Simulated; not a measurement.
Consider a 10-atom supercell of SrVO3 in the cubic perovskite structure (space group Pm-3m, No. 221) at its relaxed geometry.

```xyz
10
Lattice="3.8102 -3.8102 0.0000 0.0000 3.8102 -3.8102 0.0000 3.8102 3.8102" Properties=species:S:1:pos:R:3 pbc="T T T"
Sr     0.0000     0.0000     0.0000
Sr     0.0000     3.8102     0.0000
V      1.9051     1.9051     1.9051
V      1.9051     1.9051    -1.9051
O      0.0000     1.9051     1.9051
O      0.0000     5.7153     1.9051
O      1.9051     1.9051     0.0000
O      1.9051     1.9051     3.8102
O      1.9051     0.0000     1.9051
O      1.9051     3.8102     1.9051
```

Level of theory: PBEsol (PAW, no spin-orbit coupling), earlier PAW set.

Before the change:

Pressure: 0.0 GPa

One thing is altered: a neutral Li interstitial (started 1.62 Å from the nearest host atom), atoms relaxed at fixed cell, starting from a slightly rattled geometry.

Estimate the effect on the final site of the added atom.

The final site of the added atom comes out as 4 O at 1.87 Å (square planar).

Estimate the effect on the pressure.

The pressure goes from zero to 13.2 GPa.

How does this affect the largest displacement of a host atom from its site in the perfect cell?

The largest displacement of a host atom from its site in the perfect cell is 0.32 Å.

The magnetic state is the one reached from the starting moments; the real material's order can differ, and small cells can't hold many antiferromagnetic ones. In so small a cell the defect repeats every few ångströms: this is an ordered compound, not a dilute defect. Seeded moments were not kept for Li interstitial (started 1.62 Å from the nearest host atom) and the base. No Hubbard U is applied, and correlation can decide whether such a compound is a metal. Spin-polarised in the final run: Li interstitial (started 1.62 Å from the nearest host atom); the other runs are not. The defect cell is spin-polarised and ends antiferromagnetic: the two V atoms carry opposite moments of about 0.28 μB, which sum to 0.0 μB.
